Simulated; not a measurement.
Base system: Sc$_{2}$Si$_{2}$O$_{7}$ (space group C2/m, No. 12).

```yaml
crystal:
  lattice:
    - [3.23965, -4.24431, 0.00000]
    - [3.23965, 4.24431, 0.00000]
    - [-1.02953, 0.00000, 4.58119]
  atoms:
    - { symbol: Sc, position: [0.30955, 0.69045, 0.00000] }
    - { symbol: Sc, position: [0.69045, 0.30955, 0.00000] }
    - { symbol: Si, position: [0.22610, 0.22610, 0.40729] }
    - { symbol: Si, position: [0.77390, 0.77390, 0.59271] }
    - { symbol: O, position: [0.92240, 0.60474, 0.78813] }
    - { symbol: O, position: [0.07760, 0.39526, 0.21187] }
    - { symbol: O, position: [0.39526, 0.07760, 0.21187] }
    - { symbol: O, position: [0.60474, 0.92240, 0.78813] }
    - { symbol: O, position: [0.00000, 0.00000, 0.50000] }
    - { symbol: O, position: [0.60309, 0.60309, 0.27858] }
    - { symbol: O, position: [0.39691, 0.39691, 0.72142] }
```

Cartesian axes are those of the cell as printed.

Computed with PBEsol, without spin-orbit coupling.

Before the change:

| Quantity | Value |
|---|---|
| Pressure | 0.0 kbar |
| Shortest interatomic distance | 1.617 Å |

Modification: biaxial strain +0.52 %, plane normal [001], relaxed out of plane (Cartesian); in-plane vectors clamped, the third vector and the atoms free.

What happens to the out-of-plane strain?

The out-of-plane strain comes out as -0.53 %.

Estimate the effect on the pressure.

The pressure (mean of the normal stresses, compression positive) goes from zero to -8.1 kbar.

What happens to the shortest interatomic distance?

The shortest interatomic distance stays essentially unchanged (1.617 Å against 1.619 Å).

No phonon test of stability was made. All final runs are without spin polarisation.
